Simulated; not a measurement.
# Formation energies halides: HSE06 from PBE

Each is the energy of the compound less that of its elements in their usual solids (graphite, black P, α-B, solid Br, I and Hg) or diatomic gases, per atom. Values in eV/atom. Rows that turn metallic or change their spin order or moment between the two levels are left out.

Plane-wave PAW calculations with the program, its default PAW set, cutoff 420 eV. The structures are at rest with PBE; other levels are single points on them. HSE06 runs on coarser k-point meshes, mended by the PBE difference between the two meshes. Neutral cells; Fermi-Dirac smearing of at most 0.10 eV in the solids, energies taken to zero width. The lattices are those relaxed with PBE, so at other levels the solids can be strained, which adds to the spread. A dispersion term (D3(BJ), or D4 for r2SCAN) was computed beside these levels and is taken off wherever the name lacks it. Static lattices, no vibrational contributions. The runs are scalar-relativistic, without spin-orbit coupling. † marks rows with a model cell or a structure that isn't matched here to a measured phase.
- The reference solid of the metal element is metallic in every row, and a hybrid on a coarse mesh is less sure there.
- PtF2 was run without spin polarisation. Pt(II) is d8 in octahedra here and can carry a moment, so a magnetic state may lie lower.

```json
[
 {"system": "1. NaCl (rock salt)", "spin state with PBE": "solids without spin", "PBE": "-1.85", "HSE06": "-1.94"},
 {"system": "2. LiCl (rock salt)", "spin state with PBE": "solids without spin", "PBE": "-1.85", "HSE06": "-1.95"},
 {"system": "3. PtF2 (rutile) †", "spin state with PBE": "solids without spin", "PBE": "-0.61", "HSE06": "…"},
 {"system": "4. LiF (rock salt)", "spin state with PBE": "solids without spin", "PBE": "-2.95", "HSE06": "-3.07"},
 {"system": "5. CaF2 (fluorite)", "spin state with PBE": "solids without spin", "PBE": "-3.92", "HSE06": "-4.09"},
 {"system": "6. KF (rock salt)", "spin state with PBE": "solids without spin", "PBE": "-2.71", "HSE06": "-2.80"},
 {"system": "7. NaF (rock salt)", "spin state with PBE": "solids without spin", "PBE": "-2.71", "HSE06": "-2.82"},
 {"system": "8. AgCl (rock salt)", "spin state with PBE": "solids without spin", "PBE": "-0.45", "HSE06": "-0.60"}
]
```

Q: Use a least-squares line through the complete rows, the HSE06 value on the PBE value, to estimate the missing value.

A: With x = the PBE value and y = the HSE06 value, the seven complete rows give Σx = -16.44, Σy = -17.27, Σx² = 45.8046, Σxy = 47.7860. The slope is b = (nΣxy − ΣxΣy)/(nΣx² − (Σx)²) = 1.004 and the intercept a = (Σy − bΣx)/n = -0.109 eV/atom. The fitted rows themselves scatter about the line by 0.03 eV/atom (root mean square; median size 0.03), most for row 5 (-0.05). For row 3, x = -0.61 gives y = -0.109 + (1.004) × (-0.61) = -0.72 eV/atom. The run itself gives -0.68 eV/atom, so the line misses by 0.04 eV/atom.
